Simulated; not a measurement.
Base system: Gd in the hcp (Mg type) structure (space group P6_3/mmc, No. 194; a = 3.6554 Å, c = 5.8485 Å; ferromagnetic; relaxed with 0.1 eV smearing). Axes: x lies along a and z along c of the hexagonal cell.

Computed with DFT with PBE, PAW potentials and a 420 eV plane-wave cutoff, no spin-orbit coupling.

One thing is altered: uniaxial strain ε_xx = −4.58 %, all other strain components held at zero; the atoms relax in the strained cell.

Q: Predict the stress tensor and what it implies for the stiffness.

A: Stress of the strained cell less that of the base (GPa, compression positive):
```
    3.2     0.0     0.0
    0.0     0.9     0.0
    0.0     0.0     0.6
```

Then −Δσ_ii/ε with ε = -0.0458 gives secant stiffness values (nonlinear terms included at this strain): C11 ≈ 71 GPa, C12 ≈ 19 GPa and C13 ≈ 14 GPa.

As a check, the harmonic strain energy −½ V₀ Δσ:ε is 16 meV/atom; the computed energy rise is 15 meV/atom.

The magnetic state is the one reached from the starting moments; the real material's order can differ, and small cells can't hold many antiferromagnetic ones. The state of the 4f shell was not checked for lower solutions. Stability against distortions was not tested.
